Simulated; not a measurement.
The complex Zr on the Al site + N vacancy in wurtzite AlN (the Al site; N 1.91 Å away, along c) and its isolated parts, with the Fermi level 2.00 eV above the valence-band maximum, each in its stable bound charge state.

The numbers are results of PBE, PAW (plane waves to 420 eV), not measurements. Cell and caveats: 96-site cell; 2×2×2 shifted k-points; host gap 4.03 eV; charged states image-corrected; corrections reach 1.1 eV, so highly charged states may be off by several tenths; flagged in the runs: for some of the defects a host whose relaxation on this sampling wasn't shown to rest, a strain field that reaches the edge of the cell.

```
defect                                                                                       charge  E_f, elements as references (eV)
-------------------------------------------------------------------------------------------  ------  --------------------------------
Zr on the Al site                                                                                +1                              0.92
N vacancy (broken-bond start) [the N site; a neighbour pushed 0.95 Å away, but moved back]       +1                              4.48
```

Task: Is the complex bound, by how much, and in which charge state?

Result: The complex has charge +1 and E_f = 5.80 eV: 0.92 + 4.48 − (5.80) = -0.40 eV, not bound. The charge changes by −1 on pairing, so the value moves with the Fermi level.
